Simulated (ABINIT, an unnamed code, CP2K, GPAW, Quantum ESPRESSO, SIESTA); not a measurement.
# One structure in several programs: SrAl₂ (Imma, 6 atoms in the cell)

Self-consistent single point, at a second geometry (lattice scaled by 0.98). First geometry:

```
CELL_PARAMETERS angstrom
     -2.46218     4.05678     4.04831
      2.46218    -4.05678     4.04831
      2.46218     4.05678    -4.04831
ATOMIC_POSITIONS crystal
  Sr 0.30033 0.55033 0.75000
  Sr 0.69967 0.44967 0.25000
  Al 0.27083 0.83937 0.43146
  Al 0.72917 0.16063 0.56854
  Al 0.90791 0.83937 0.06854
  Al 0.09209 0.16063 0.93146
```

Shared settings, as the unnamed code writes them: kpoints.mp_grid.grid = 6 6 6; scf.occupations.method = gaussian; scf.occupations.width = 0.1 eV. Potentials and cutoffs stand in the table.

```json
[
 {"code": "Quantum ESPRESSO", "model": "LDA (PZ), GBRV 1.5 ultrasoft (LDA) pseudopotentials", "ΔF from the first geometry (meV/atom)": "-43.6", "pressure (GPa)": "-3.37", "largest force (eV/Å)": "0.082", "cutoff": "40 Ry"},
 {"code": "CP2K", "model": "LDA (Pade form), GPW, DZVP-MOLOPT-SR-GTH basis, GTH-PADE potentials (GTH_POTENTIALS)", "ΔF from the first geometry (meV/atom)": "-41.7", "pressure (GPa)": "-3.16", "largest force (eV/Å)": "0.081", "cutoff": "grid 500 Ry"},
 {"code": "GPAW", "model": "LDA (Perdew-Wang 92), GPAW PAW datasets LDA (gpaw-data 1.0.1)", "ΔF from the first geometry (meV/atom)": "-40.7", "pressure (GPa)": "-3.06", "largest force (eV/Å)": "0.066", "cutoff": "550 eV"},
 {"code": "unnamed code", "model": "LDA (PW92), PAW files made with PBE", "ΔF from the first geometry (meV/atom)": "-42.5", "pressure (GPa)": "-3.23", "largest force (eV/Å)": "0.079", "cutoff": "420 eV"},
 {"code": "ABINIT", "model": "LDA (PW92), norm-conserving pseudopotentials (PseudoDojo nc-sr-04 LDA standard)", "ΔF from the first geometry (meV/atom)": "-43.3", "pressure (GPa)": "-3.33", "largest force (eV/Å)": "0.082", "cutoff": "925 eV"},
 {"code": "SIESTA", "model": "LDA PW92, numerical atomic orbitals DZP, PseudoDojo LDA standard norm-conserving potentials (rewritten from UPF to PSML)", "ΔF from the first geometry (meV/atom)": "4.1", "pressure (GPa)": "1.55", "largest force (eV/Å)": "0.202", "cutoff": "grid 300 Ry"}
]
```

Size of the force on each atom (eV/Å): Sizes of forces hide their directions.

```csv
code,Sr1,Sr2,Al3,Al4,Al5,Al6
Quantum ESPRESSO,0.082,0.082,0.015,0.015,0.015,0.015
CP2K,0.081,0.081,0.027,0.027,0.027,0.027
GPAW,0.066,0.066,0.020,0.020,0.020,0.020
unnamed code,0.079,0.079,0.018,0.018,0.018,0.018
ABINIT,0.082,0.082,0.015,0.015,0.015,0.015
SIESTA,0.202,0.202,0.113,0.113,0.114,0.114
```

The spread over the programs that give each value: ΔF from the first geometry within 47.7 meV/atom; pressure within 4.92 GPa; largest force within 0.136 eV/Å.

CP2K and SIESTA use small atom-centred bases, whose incompleteness enters pressures, forces and empty levels differently from a plane-wave cutoff. The unnamed code's pressure is given at a fixed set of plane waves, as the other plane-wave codes print theirs. The same LDA comes in different parametrisations, which differ slightly. In the pressure, SIESTA (by 4.83) lies more than 1 GPa from the median of the plane-wave programs. In the largest force, SIESTA (0.202 eV/Å) lies far above the plane-wave programs (0.066 to 0.082 eV/Å).

The starting cell comes from a database of computed structures (which also holds hypothetical and non-ambient phases and stackings), without a prior relaxation at this level. Its lattice was rescaled by a random factor within 2.5 % of one. For this run, on top of that: lattice scaled by 0.98.

Left out of this page: Elk (not drawn, or without a comparable value).

Keys are those of the unnamed code.
